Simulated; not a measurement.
## rock-salt TiN (1 1 0) on monoclinic HfO2 (0 1 0), one O vacancy in the substrate at each interface (film strained to the substrate, started from cuts of the bulks and a machine-learned relaxation; slabs Hf20O42 and N24Ti24, which can lie off the formulas)

A periodic stack without vacuum, rock-salt TiN (1 1 0) on monoclinic HfO2 (0 1 0), one O vacancy in the substrate at each interface (film strained to the substrate, started from cuts of the bulks and a machine-learned relaxation; slabs Hf20O42 and N24Ti24, which can lie off the formulas): substrate slab Hf20O42, film N24Ti24, surface cells [[0, -1], [2, -1]] and [[1, 1], [0, 4]], film strained by +2.8 and +3.8 %, outermost planes O/O and NTi/NTi as cut, which need not be the usual terminations and can put a slab off its formula.

The start was prepared with a machine-learned potential, and the result is one local minimum, with the in-plane cell held and forces under 0.04 eV/Å; the film can end far from its bulk form.

Computed with PBE (plane waves to 420 eV, PAW). No spin–orbit coupling; the runs are not spin-polarised; PBE gaps are too small against experiment. Its k-point mesh 6×3×1, Fermi–Dirac width 0.05 eV.

```
Quantity                                                                                   Result
--------------------------------------------------------------------------------  ---------------
interface area                                                                            54.5 Å²
period                                                                                    23.49 Å
heights between the nearest atoms of the two slabs at the two interfaces          0.95 and 0.95 Å
Hf–Ti contacts across the interfaces within 1.22 times the sum of covalent radii  22, mean 3.38 Å
O–Ti contacts across the interfaces within 1.22 times the sum of covalent radii   18, mean 2.14 Å
Hf–N contacts across the interfaces within 1.22 times the sum of covalent radii    4, mean 2.07 Å
```

```xyz
110
Lattice="5.3415 -0.0105 0.3454 7.0504 10.1436 1.0862 4.8354 2.7076 24.0678" Properties=species:S:1:pos:R:3 pbc="T T T"
Hf     5.3233     4.4088     2.8466
Hf    11.1234     9.6602     3.7723
Hf     2.0116     1.5596     0.9391
Hf     7.6327     6.9126     2.8005
Hf     5.0951     2.2286     5.3501
Hf     5.9026     7.2825     5.7640
Hf     7.8388     4.4460     5.1100
Hf     8.4820     9.5613     5.5754
O      6.2557     5.8107     4.1554
O     12.1161    10.7247     5.1885
O      1.4702     1.1013     5.6697
O      7.6468     6.1474     6.3448
O      3.8383     0.4000     0.7847
O      1.7131     5.4130     1.1509
O      8.9619     5.5716     3.6937
O      9.2867    10.6335     3.8766
O      5.7270     2.9099     1.2810
O      6.0976     8.1541     2.1414
O      6.5590     3.2765     3.9907
O      7.3232     8.2792     4.3690
O      4.0067     3.2066     3.8660
O     10.0112     8.3465     4.7965
O      9.0375     7.7243     1.5991
Hf     4.8345     4.2565     8.0936
Hf    11.0149     9.3847     8.8193
Hf     2.2537     2.0696     7.3087
Hf     8.4650     7.0748     8.0150
Hf     4.5902     1.8695    10.6387
Hf    10.9982     6.8979    11.2585
Hf     7.3340     4.0865    10.3968
Hf     8.2354     9.1875    10.7245
O      5.6172     5.2251     9.7319
O     11.8318    10.3115    10.4890
O     13.2245    10.6493    12.6771
O      7.3643     5.7342    11.6447
O     11.1119    11.1903     7.8173
O     10.2386     6.0319     7.3531
O      8.3676     5.2688     9.0153
O      9.2406    10.4272     9.4800
O      6.2550     3.5336     6.6355
O      7.0402     8.5787     6.9995
O      6.1743     2.7818     9.1116
O      7.0983     7.8910     9.4890
O      3.5206     2.8147     9.0298
O      9.7826     7.8570     9.6509
O      3.5677     3.5115     6.3701
O      9.6972     8.6023     7.1817
Hf     5.0797     4.7677    14.4629
Hf    11.8494     9.5479    14.0344
Hf     7.1058     1.9067    12.9025
Hf     8.3569     6.7984    13.0613
O     10.5184    10.8879    13.1428
O     10.1948     5.8272    12.9570
O      8.5947     5.9170    14.9632
O     12.4294    11.0587    15.3361
O      5.8694     3.0393    11.7571
O     12.1567     8.1799    12.4656
O      6.7063     3.4069    14.4645
O      8.0431     8.3157    14.3466
O     10.4447     8.7367    15.2357
O      8.4219     3.1072    11.8783
O      9.4681     8.1120    12.0360
N     11.1666     5.7998    16.3906
N     12.7362     8.5706    17.0118
N     14.6586    11.0846    17.1107
N      9.3967     3.4823    16.1416
N      6.6109     3.3361    17.4581
N      8.3189     5.9196    17.6882
N     10.0042     8.4185    17.9404
N     11.8890    11.0177    18.3132
N      9.1556     3.2892    19.1413
N     10.8933     5.8310    19.3678
N     12.6204     8.3386    19.6915
N     14.4568    10.9092    19.9941
N     11.6986    10.8307    21.2107
N      6.3756     3.1941    20.4477
N      8.1126     5.7358    20.6741
N      9.8616     8.2595    20.9081
N     14.3145    10.7504    22.9622
N      8.9500     3.1064    22.1258
N     10.6576     5.6886    22.3571
N     12.4308     8.1505    22.5883
N      9.6605     8.0841    23.7908
N     11.5826    10.5979    23.8901
N      6.1024     3.2246    23.4243
N      7.8721     5.5420    23.6727
Ti    10.0684     4.6377    17.8229
Ti    11.8070     7.0684    17.9800
Ti    13.6114     9.7535    18.3979
Ti     8.4505     2.1212    17.4841
Ti     7.6206     4.6699    16.2752
Ti     8.9463     7.7308    16.0549
Ti    10.9892     9.8435    16.8670
Ti     5.9218     2.0217    15.8988
Ti    15.2556    12.0820    21.6200
Ti     9.9553     4.4897    20.6989
Ti    11.6226     7.0367    21.0015
Ti    13.4534     9.4919    21.3069
Ti     5.6478     1.9882    18.8158
Ti     7.3126     4.5361    19.1158
Ti     9.0632     7.0870    19.2791
Ti    10.8651     9.6769    19.5958
Ti    13.3274     9.3250    24.0355
Ti    15.3700    11.4373    24.8463
Ti     9.6475     4.3560    23.5401
Ti    11.3469     7.0038    23.9177
Ti    10.7094     9.4163    22.5036
Ti    12.5095    12.0992    22.9207
Ti     7.2019     4.3847    21.9921
Ti     8.8179     6.9048    22.3314
```
